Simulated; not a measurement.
The density of states at the Fermi level in a series of structures.

Cell A: Si (diamond, Fd-3m), 2 atoms in the cell, k-point mesh 10×10×10 on the run's own vectors.
Si has the cubic space group Fd-3m, origin choice 1 (No. 227), the diamond structure, Pearson symbol cF8. Lattice parameters: a = b = c = 5.470 Å, α = β = γ = 90.00°. Si on 8a is coordinated by 4 Si at 2.368 Å (tetrahedral). (Neighbours: up to the widest gap in distance over summed covalent radii, below 1.35, at either atom.)
(The calculation used a cell of 2 atoms; values per cell refer to that cell.)

Cell B: NiSi (Pnma), 8 atoms in the cell; spin state with PBE: no moments, k-point mesh 10×8×6 on the run's own vectors.
```yaml
crystal:
  lattice:
    - [0.00000, -3.37443, 0.00000]
    - [-5.15620, 0.00000, 0.00000]
    - [0.00000, 0.00000, -5.61867]
  atoms:
    - { symbol: Si, position: [0.25000, 0.17876, 0.41595] }
    - { symbol: Si, position: [0.75000, 0.82124, 0.58405] }
    - { symbol: Si, position: [0.75000, 0.32124, 0.91595] }
    - { symbol: Si, position: [0.25000, 0.67876, 0.08405] }
    - { symbol: Ni, position: [0.75000, 0.49173, 0.31152] }
    - { symbol: Ni, position: [0.25000, 0.50827, 0.68848] }
    - { symbol: Ni, position: [0.25000, 0.00827, 0.81152] }
    - { symbol: Ni, position: [0.75000, 0.99173, 0.18848] }
```

Computed with an electronic-structure code (plane waves, PAW), its PAW set soft_1, cutoff 420 eV, 500 eV for r2SCAN. The structures are at rest with PBE; other levels are single points on them. Neutral cells; Fermi-Dirac smearing of at most 0.05 eV in the solids, energies taken to zero width. The lattices are those relaxed with PBE, so at other levels the solids can be strained, which adds to the spread. The structures are the rest points that the relaxations reached, not proven lowest. A dispersion term ran beside these levels; it doesn't touch the electrons. Both spins, broadened by a Gaussian of 0.2 eV on the run's mesh.

Question: What does r2SCAN give for the density of states at the Fermi level of each cell (states/eV per atom)?

Answer: 
| system | r2SCAN |
|---|---|
| A | 0 (gapped) |
| B | 0.25 |

With r2SCAN the value of B exceeds that of A by 0.25 states/eV per atom.

Question: And at the other levels?

Answer: 
```json
[
 {"system": "A", "PBE": "0 (gapped)"},
 {"system": "B", "PBE": "0.26"}
]
```

With PBE the value of B exceeds that of A by 0.26 states/eV per atom.

The program is a first-principles code.
